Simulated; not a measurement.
**ZnF2: response to strain**

Start from ZnF2 in the rutile structure (space group P4_2/mnm, No. 136; a = 4.717 Å, c = 3.129 Å).

Strains are applied to the cell and any free atomic positions relax.

Method: PBEsol (PAW, no spin-orbit coupling).

Notes on the quantities. energy relative to the base: free energy F.

```json
[
 {"isotropic strain (%)": "0", "energy relative to the base (meV/atom)": "0.0"},
 {"isotropic strain (%)": "0.6", "energy relative to the base (meV/atom)": "1.3"},
 {"isotropic strain (%)": "1.2", "energy relative to the base (meV/atom)": "5.0"},
 {"isotropic strain (%)": "1.8", "energy relative to the base (meV/atom)": "11.1"},
 {"isotropic strain (%)": "2.4", "energy relative to the base (meV/atom)": "?"},
 {"isotropic strain (%)": "3", "energy relative to the base (meV/atom)": "29.3"}
]
```

Problem. Fit ΔE = Aε² + Bε³ (ε in %) to the rows shown and predict the withheld row.

Solution. Least squares on the printed values gives A = 3.66 and B = -0.14 meV/atom (largest residual 0.0 meV/atom); this predicts 19.2 meV/atom, and the run gives 19.2 meV/atom, in agreement.

Whether these cells are dynamically stable was not tested.
